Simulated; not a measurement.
Consider Mg2Sn (space group Fm-3m, No. 225; a = 6.7471 Å; relaxed with 0.1 eV smearing).

Calculations: PBEsol (plane waves to 420 eV, PAW, scalar-relativistic without spin-orbit coupling).

Before the change:

```
Quantity   Result
--------  -------
Pressure  0.0 GPa
```

Now apply this change: the cell is scaled by 0.9733 in all directions, atoms relaxed at fixed cell.

Question: How does this affect the valley order, energy relative to the base and pressure?

Answer: The valley order (the lowest conduction-band minima on the path, energy above the VBM, named in the base's zone) comes out as X along ⟨100⟩ 0.01 eV; L along ⟨111⟩ 1.01 eV; the energy goes up by 24 meV/atom; the pressure goes from zero to 4.2 GPa.

The scaled cell carries an imposed strain. Stability against distortions was not tested. The 0.01 eV at X is well below the smearing width of 0.1 eV, so the gap at this level is practically zero.

The program is a first-principles code.
